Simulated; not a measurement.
**TaC: response to strain**

The parent structure is TaC in the rock salt structure (space group Fm-3m, No. 225; a = 4.476 Å; relaxed with 0.1 eV smearing). Axes: x, y, z lie along the cube axes.

Strains are applied to the cell and any free atomic positions relax; under biaxial strain the out-of-plane vector relaxes too; under stress the whole cell relaxes.

The values are results of PBE, spin-orbit coupling left out, not measurements.

Notes on the quantities. energy relative to the base: free energy F; pressure: mean of the normal stresses, compression positive.

```json
[
 {"variant": "base", "energy relative to the base": "0 meV/atom", "volume per atom": "11.21 Å³", "pressure": "0.0 GPa"},
 {"variant": "biaxial strain −3.41 %, plane normal [001], relaxed out of plane", "energy relative to the base": "+74 meV/atom", "volume per atom": "10.59 Å³", "pressure": "22.6 GPa"},
 {"variant": "biaxial strain −4.86 %, plane normal [111], relaxed out of plane", "energy relative to the base": "+113 meV/atom", "volume per atom": "(withheld)", "pressure": "(withheld)"},
 {"variant": "biaxial strain −1.86 %, plane normal [111], relaxed out of plane", "energy relative to the base": "+16 meV/atom", "volume per atom": "10.95 Å³", "pressure": "8.2 GPa"},
 {"variant": "biaxial strain −0.13 %, plane normal [111], relaxed out of plane", "energy relative to the base": "+0.1 meV/atom", "volume per atom": "11.19 Å³", "pressure": "0.5 GPa"},
 {"variant": "isotropic strain −3.44 %", "energy relative to the base": "+135 meV/atom", "volume per atom": "10.09 Å³", "pressure": "42.4 GPa"},
 {"variant": "isotropic strain +2.12 %", "energy relative to the base": "+43 meV/atom", "volume per atom": "11.94 Å³", "pressure": "-17.8 GPa"},
 {"variant": "uniaxial strain ε_yy = +0.54 %", "energy relative to the base": "+0.7 meV/atom", "volume per atom": "11.27 Å³", "pressure": "-1.7 GPa"},
 {"variant": "uniaxial stress, 2 GPa tension along z", "energy relative to the base": "+0.2 meV/atom", "volume per atom": "11.23 Å³", "pressure": "–"},
 {"variant": "uniaxial stress, 3 GPa tension along x", "energy relative to the base": "+0.5 meV/atom", "volume per atom": "11.24 Å³", "pressure": "–"}
]
```

### Question
Some entries are withheld; estimate them.

### Answer

- biaxial strain −4.86 %, plane normal [111], relaxed out of plane, volume per atom: 10.53 Å³
- biaxial strain −4.86 %, plane normal [111], relaxed out of plane, pressure: 23.6 GPa

Stability under load was not tested beyond the relaxation. The final runs are not spin-polarised. An odd electron count without spin: TaC.
